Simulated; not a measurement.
Structure of liquid or glassy (it is in mid-quench) In24Al6Zn9O54 (periodic cell): The frame is taken from the quench, at a set temperature of 1740 K (mean kinetic temperature of the ramp that ends there 1749 K), run with the CHGNet potential and a short-range wall. O atoms were pushed apart under 1.9 Å during the dynamics, to hinder bonds among them. The volume is set by the preparation, not predicted. It is a model cell: composition and starting density were chosen by hand, and all elements were melted together. Levels lie close to the Fermi energy in this frame, and no moments were tried. The stretch lasted under a few ps.

```xyz
93
Lattice="10.5379 0.0000 0.0000 0.0000 10.5379 0.0000 0.0000 0.0000 10.5379" Properties=species:S:1:pos:R:3 pbc="T T T"
In     6.8836     7.2113     5.9978
In     7.4621     7.8016     9.7071
In     7.7409     4.1401     0.3276
In     1.6344     8.4396     9.9788
In     1.0162     0.5473     4.2329
In     7.3687     7.0778     2.5599
In     1.9294     4.5493     8.7522
In     5.6729     4.5127     3.7162
In     8.3132     9.7121     4.0528
In     0.1445     7.3245     5.5802
In     2.2897     0.8509     9.0367
In    10.0094    10.0523     0.7993
In     4.9232     1.4484     3.2467
In     2.6670     9.0657     5.9403
In     8.0303     1.4552     6.1275
In     6.4906    10.0534     1.5232
In     5.3697     3.5425     7.1962
In     4.4763     7.9873     3.6686
In     6.8548     0.8098     9.5897
In     2.9565     5.1265     5.6855
In     9.6183     8.9675     7.6084
In     9.6353     5.1846     7.5963
In     0.5140     2.7034     1.0393
In     4.8656     3.1727     0.2765
Al     1.6716     7.7736     3.0641
Al    10.4335     4.8770     3.8351
Al     3.4280     1.9830     6.1047
Al     9.5602     2.2236     8.7457
Al     8.0620     4.1618     5.0757
Al     4.8374     5.9482     8.6465
Zn     2.8198    10.3908     1.9362
Zn     8.3687     1.8240     3.3733
Zn     5.3972     9.9851     6.6657
Zn     2.2738     3.3686     3.3785
Zn     4.3101     9.1153     8.9463
Zn    10.2713     6.4544     1.1694
Zn     0.2335     2.7645     5.8599
Zn     2.4209     4.9861     1.1927
Zn     4.4262     7.2337     0.6691
O      9.3728     8.6799     9.9467
O      6.4181     3.0699     9.5030
O      2.6680     3.1496    10.2351
O      9.2350     3.8246     9.3077
O      0.9920     9.6604     8.5408
O      0.6933     9.4755     6.1048
O      1.7317     1.5938     5.7791
O      9.4222     0.6850     4.9434
O      5.2554     1.0475     0.8533
O      6.3962     8.3979     4.1839
O      2.2965     7.2170     4.9242
O      6.7131     2.8153     4.5304
O      2.9407     1.7151     2.9612
O      1.1897     6.1987    10.3375
O      8.7711     7.2228     7.7375
O      0.6858     8.5636     1.6830
O      0.3945     3.2852     7.5884
O      6.3367     6.8639     8.4486
O      2.8634     6.9191     2.1082
O      3.4576     7.2755     9.6446
O      9.4454     5.3762     5.5013
O      9.5004     3.2978     4.0907
O      4.3713     3.3261     5.1494
O      6.1815     1.3582     7.2702
O      6.3703     3.9440     1.6186
O      6.8825     0.4869     3.4177
O      4.6983     6.2443     4.4536
O      8.9426     2.1190     1.5168
O      0.9563     6.2138     7.5352
O      1.2956     4.6685     4.7162
O      8.7870     7.5796     4.9560
O      3.2042     2.6798     7.8343
O      0.9514     4.1500     2.2093
O      4.6936     9.4319     2.1439
O      2.3234     9.4418     3.6297
O      3.2045    10.1906    10.4744
O      0.4155     1.3661     9.8584
O      0.2627     6.6579     3.3328
O      8.2980     3.2537     6.8683
O      4.6265     8.2811     6.3449
O      8.7882     0.8539     8.3028
O      3.8847     5.1815     7.4771
O      4.8259     5.1305    10.2061
O      6.2084     9.4211     9.5943
O      8.3557     6.1440     0.7491
O      6.2148     7.6821     0.9882
O      6.7493     5.2776     6.2350
O      3.5224    10.2030     7.6669
O      0.7631     0.8084     2.0488
O      7.7105     9.6597     6.4823
O      3.9048     3.9001     2.3663
O      4.5873     0.6789     5.2278
O      7.7932     5.2050     3.5991
O      8.2812     9.0188     2.0277
```

These are PBE, scalar-relativistic without spin-orbit coupling (plane waves to 420 eV, PAW) values and carry that method's errors. Sampling: the zone centre alone; Fermi-Dirac width 0.1 eV; no spin polarisation. One k-point is coarse where levels lie close to the Fermi energy, as here: forces can move by some tenths of an eV/Å on a denser mesh.

### Question
What static pressure (without the ions' kinetic part) does the frame have on this sampling and cutoff?

### Answer
4.61 GPa

### Question
Give the DFT forces beside those of the CHGNet potential, and the mean absolute difference of the components.

### Answer

| atom | Fx | Fy | Fz | Fx CHGNet | Fy CHGNet | Fz CHGNet |
|---|---|---|---|---|---|---|
| In1 | 0.07 | 2.32 | 0.73 | 0.08 | 2.28 | 0.77 |
| In2 | 2.45 | -1.06 | 1.52 | 2.43 | -1.03 | 1.46 |
| In3 | 3.00 | 0.09 | -1.58 | 2.80 | -0.17 | -1.24 |
| In4 | 0.49 | -2.57 | 1.32 | 0.27 | -2.00 | 1.32 |
| In5 | -0.49 | -1.29 | -1.77 | -0.35 | -1.19 | -1.38 |
| In6 | 1.40 | -1.36 | 0.70 | 0.98 | -1.51 | 0.89 |
| In7 | -0.07 | 0.01 | -0.06 | -0.29 | 0.04 | -0.49 |
| In8 | -0.58 | 0.21 | -1.68 | -0.09 | 0.20 | -1.61 |
| In9 | -0.56 | -3.96 | 2.17 | -0.52 | -3.76 | 2.16 |
| In10 | 1.00 | -1.51 | -0.14 | 1.03 | -1.50 | -0.28 |
| In11 | 0.13 | 1.25 | -0.73 | 0.26 | 1.15 | -0.79 |
| In12 | -0.26 | 0.94 | 0.80 | -0.13 | 1.12 | 0.76 |
| In13 | 1.41 | -0.20 | 1.20 | 1.17 | -0.01 | 1.02 |
| In14 | 1.92 | 0.22 | 1.38 | 1.90 | 0.04 | 1.32 |
| In15 | -3.45 | -2.14 | 2.82 | -3.29 | -1.77 | 2.78 |
| In16 | -0.02 | -1.53 | -0.21 | 0.07 | -1.56 | -0.27 |
| In17 | 2.65 | -1.24 | 0.33 | 2.37 | -0.97 | 0.06 |
| In18 | -1.22 | 1.88 | -0.94 | -1.18 | 1.52 | -0.96 |
| In19 | 0.05 | 2.60 | -2.86 | -0.32 | 2.41 | -2.55 |
| In20 | 1.25 | 2.77 | -1.38 | 1.16 | 2.47 | -1.41 |
| In21 | 0.58 | 3.93 | 1.41 | 0.40 | 3.44 | 1.25 |
| In22 | -0.94 | -0.27 | 0.76 | -0.76 | -0.45 | 0.36 |
| In23 | -1.54 | -3.75 | -2.37 | -1.64 | -3.39 | -2.25 |
| In24 | -2.15 | -0.19 | 1.85 | -1.74 | 0.02 | 2.00 |
| Al25 | -0.67 | -0.40 | -0.67 | -0.80 | -0.27 | -0.43 |
| Al26 | -2.16 | 1.15 | -0.93 | -2.84 | 1.29 | -0.90 |
| Al27 | 1.09 | -1.66 | -0.36 | 1.13 | -1.59 | -0.40 |
| Al28 | 3.93 | 2.46 | -0.04 | 3.73 | 2.80 | 0.07 |
| Al29 | -0.35 | 0.89 | 1.59 | -0.33 | 0.95 | 1.53 |
| Al30 | 0.58 | 3.07 | 2.98 | 1.11 | 2.57 | 3.32 |
| Zn31 | 0.37 | 0.22 | -1.28 | 0.35 | 0.39 | -1.01 |
| Zn32 | -0.25 | 1.65 | -1.70 | -0.30 | 1.54 | -1.49 |
| Zn33 | 1.24 | 1.79 | -0.52 | 1.10 | 1.63 | -0.56 |
| Zn34 | 1.02 | 0.64 | 0.66 | 1.01 | 0.79 | 0.60 |
| Zn35 | 0.58 | -1.06 | 1.41 | 0.54 | -0.93 | 1.30 |
| Zn36 | 0.15 | 0.79 | -0.55 | 0.15 | 0.80 | -0.36 |
| Zn37 | -0.71 | 1.07 | -1.31 | -0.95 | 1.07 | -1.58 |
| Zn38 | 1.33 | 1.64 | -0.29 | 1.49 | 1.54 | -0.21 |
| Zn39 | -0.21 | -0.57 | 1.43 | 0.01 | -0.71 | 1.46 |
| O40 | -0.27 | 0.47 | -0.59 | -0.12 | 0.37 | -0.50 |
| O41 | 0.75 | -1.29 | -1.67 | 0.82 | -1.50 | -1.54 |
| O42 | -1.08 | 0.71 | 1.26 | -1.14 | 0.72 | 1.24 |
| O43 | -0.66 | 1.28 | 2.15 | -0.64 | 0.95 | 1.84 |
| O44 | -0.49 | -0.18 | -0.07 | -0.49 | -0.33 | 0.25 |
| O45 | -1.34 | -0.69 | -1.52 | -1.35 | -0.78 | -1.70 |
| O46 | 0.78 | 0.21 | -0.14 | 0.90 | 0.16 | -0.27 |
| O47 | 2.11 | -0.07 | -1.93 | 2.02 | 0.03 | -1.90 |
| O48 | 0.62 | 1.71 | -0.14 | 0.91 | 1.73 | -0.22 |
| O49 | 1.90 | -0.80 | -0.33 | 2.08 | -0.70 | -0.36 |
| O50 | -0.96 | 0.07 | 0.16 | -0.96 | 0.31 | -0.10 |
| O51 | 1.89 | 0.49 | 0.21 | 2.16 | 0.63 | -0.04 |
| O52 | -0.70 | -2.08 | 0.15 | -0.95 | -2.64 | 0.19 |
| O53 | -0.29 | -1.05 | 0.84 | -0.37 | -1.04 | 0.90 |
| O54 | -0.72 | -2.37 | 0.01 | -0.67 | -1.83 | 0.38 |
| O55 | 0.48 | -0.45 | -1.37 | 0.55 | -0.44 | -1.43 |
| O56 | -0.19 | 0.07 | 1.98 | -0.16 | 0.18 | 2.26 |
| O57 | -2.80 | -1.55 | -1.77 | -3.03 | -1.67 | -1.74 |
| O58 | 1.66 | -0.21 | -0.52 | 1.65 | -0.26 | -0.18 |
| O59 | 0.82 | 1.20 | -2.57 | 0.84 | 1.20 | -2.80 |
| O60 | 1.04 | -0.75 | -0.30 | 1.33 | -1.02 | -0.21 |
| O61 | 0.95 | 0.13 | 1.03 | 1.12 | 0.09 | 1.37 |
| O62 | -2.57 | 0.63 | 1.96 | -2.59 | 0.79 | 2.19 |
| O63 | -0.60 | 0.02 | 0.68 | -0.79 | 0.15 | 0.92 |
| O64 | -1.90 | -0.55 | 2.58 | -1.71 | -0.71 | 2.31 |
| O65 | -0.34 | 0.99 | -0.95 | -0.06 | 0.77 | -0.75 |
| O66 | 0.26 | -3.62 | 0.93 | 0.05 | -3.55 | 0.91 |
| O67 | -0.16 | 0.11 | -1.21 | -0.10 | 0.27 | -1.29 |
| O68 | 0.61 | -0.43 | -0.70 | 0.56 | -0.60 | -0.75 |
| O69 | 2.47 | -2.71 | 1.17 | 2.48 | -2.72 | 1.11 |
| O70 | -1.00 | 2.41 | -1.16 | -0.99 | 2.46 | -1.33 |
| O71 | 1.05 | -1.12 | -2.10 | 1.15 | -1.04 | -1.92 |
| O72 | -1.25 | 2.47 | 1.43 | -1.03 | 2.39 | 1.71 |
| O73 | -2.26 | -0.13 | 1.50 | -2.24 | -0.11 | 1.32 |
| O74 | -0.30 | -0.43 | 0.77 | -0.35 | -0.47 | 0.83 |
| O75 | -1.30 | -0.81 | 0.23 | -1.43 | -1.02 | -0.02 |
| O76 | -1.51 | 1.34 | 0.39 | -1.45 | 1.11 | 0.13 |
| O77 | -0.98 | -1.25 | -0.56 | -0.87 | -1.20 | -0.61 |
| O78 | 0.71 | 1.79 | -0.95 | 0.86 | 1.65 | -1.02 |
| O79 | 0.33 | -0.44 | -0.36 | 0.20 | -0.48 | -0.24 |
| O80 | -1.88 | -2.32 | -0.18 | -1.75 | -2.32 | -0.29 |
| O81 | -0.38 | -0.25 | 0.04 | -0.41 | -0.26 | 0.00 |
| O82 | -0.47 | 1.17 | -0.79 | -0.67 | 1.43 | -1.21 |
| O83 | -0.69 | 1.38 | -0.18 | -0.83 | 1.56 | -0.25 |
| O84 | 1.09 | 0.19 | 0.24 | 1.15 | 0.37 | 0.12 |
| O85 | -0.33 | -0.12 | 0.08 | -0.20 | -0.03 | 0.03 |
| O86 | -0.45 | -3.45 | -0.35 | -0.70 | -3.52 | -0.19 |
| O87 | -0.60 | 1.13 | -0.84 | -0.36 | 1.25 | -0.70 |
| O88 | -0.32 | -0.70 | 0.55 | -0.17 | -0.76 | 0.41 |
| O89 | -0.13 | -0.19 | -0.57 | -0.11 | 0.13 | -0.61 |
| O90 | 0.21 | 0.87 | -0.10 | -0.01 | 1.11 | -0.35 |
| O91 | -2.02 | 0.35 | 0.65 | -2.09 | 0.38 | 0.62 |
| O92 | -0.86 | 1.12 | -0.91 | -1.06 | 0.95 | -0.87 |
| O93 | 1.01 | 0.86 | 0.13 | 1.07 | 0.61 | 0.13 |
(forces in eV/Å)
Mean absolute difference 0.147 eV/Å against an r.m.s. DFT component of 1.37 eV/Å.
